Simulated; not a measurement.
A 96-atom cell of Ni on the Zr site in polar orthorhombic ZrO2, charge −2, off equilibrium (a step of a relaxation). Method: PBE, PAW (plane waves to 420 eV). 2×2×2 shifted k-points, spin-polarised from a moment of 2 μB. The relaxation began from host sites, with small random moves.

```
96
Lattice="10.648 0.000 0.000 0.000 10.196 0.000 0.000 0.000 10.256" Properties=species:S:1:pos:R:3 pbc="T T T"
Ni     0.159     1.331     1.397
Zr     2.451     1.363     3.843
Zr     2.779     3.700     1.323
Zr     5.150     3.740     3.881
O      0.738     0.327     3.196
O      1.241     2.764     0.091
O      1.466     2.804     2.662
O      1.972     0.282     0.518
O      3.397     4.793     3.139
O      3.861     2.367     0.035
O      4.141     2.367     2.609
O      4.584     4.773     0.569
Zr     0.167     1.349     6.469
Zr     2.412     1.357     9.075
Zr     2.821     3.724     6.452
Zr     5.139     3.735     9.008
O      0.715     0.298     8.201
O      1.189     2.738     5.216
O      1.456     2.750     7.696
O      1.952     0.338     5.676
O      3.383     4.787     8.258
O      3.857     2.363     5.169
O      4.122     2.370     7.737
O      4.609     4.772     5.708
Zr     0.171     6.477     1.347
Zr     2.506     6.452     3.899
Zr     2.796     8.877     1.338
Zr     5.179     8.856     3.889
O      0.706     5.417     3.163
O      1.197     7.791     0.035
O      1.468     7.780     2.636
O      1.942     5.425     0.600
O      3.406     9.883     3.142
O      3.864     7.482     0.067
O      4.142     7.480     2.615
O      4.606     9.839     0.613
Zr     0.167     6.444     6.470
Zr     2.489     6.458     9.037
Zr     2.810     8.864     6.477
Zr     5.164     8.862     9.018
O      0.708     5.426     8.314
O      1.190     7.829     5.191
O      1.439     7.840     7.776
O      1.951     5.437     5.723
O      3.380     9.866     8.280
O      3.869     7.485     5.196
O      4.119     7.476     7.751
O      4.596     9.867     5.704
Zr     5.487     1.369     1.321
Zr     7.869     1.384     3.842
Zr     8.184     3.708     1.332
Zr    10.500     3.692     3.848
O      6.046     0.326     3.130
O      6.498     2.750     0.034
O      6.744     2.749     2.612
O      7.192     0.323     0.568
O      8.705     4.788     3.160
O      9.160     2.409     0.016
O      9.436     2.344     2.630
O      9.932     4.807     0.594
Zr     5.499     1.366     6.439
Zr     7.849     1.361     9.074
Zr     8.169     3.724     6.458
Zr    10.512     3.694     9.075
O      6.029     0.336     8.264
O      6.524     2.754     5.186
O      6.799     2.717     7.758
O      7.264     0.341     5.693
O      8.743     4.753     8.282
O      9.180     2.356     5.204
O      9.429     2.368     7.755
O      9.936     4.775     5.705
Zr     5.486     6.447     1.320
Zr     7.832     6.447     3.907
Zr     8.211     8.874     1.303
Zr    10.491     8.876     3.856
O      6.045     5.434     3.147
O      6.550     7.825     0.060
O      6.821     7.835     2.596
O      7.284     5.403     0.592
O      8.614     9.806     3.222
O      9.191     7.415     0.039
O      9.425     7.462     2.635
O      9.922     9.836     0.591
Zr     5.488     6.457     6.455
Zr     7.818     6.436     9.017
Zr     8.155     8.870     6.467
Zr    10.458     8.875     9.086
O      6.041     5.424     8.274
O      6.531     7.829     5.185
O      6.786     7.811     7.747
O      7.268     5.435     5.726
O      8.683     9.851     8.259
O      9.203     7.491     5.180
O      9.460     7.487     7.771
O      9.924     9.848     5.705
```

Which atoms (counted from 1) feel the largest forces, and how much energy is released by the end of this relaxation?


| atom | Fx | Fy | Fz | size (eV/Å) |
|---|---|---|---|---|
| Ni1 | 0.47 | -0.87 | 0.83 | 1.29 |
| O19 | -0.33 | -0.49 | 0.92 | 1.10 |
| Zr76 | -0.36 | -0.55 | 0.85 | 1.07 |
| Zr75 | -0.68 | -0.53 | 0.36 | 0.93 |
| O6 | 0.13 | 0.09 | -0.80 | 0.82 |
Relaxation lowers the energy by 0.77 eV.
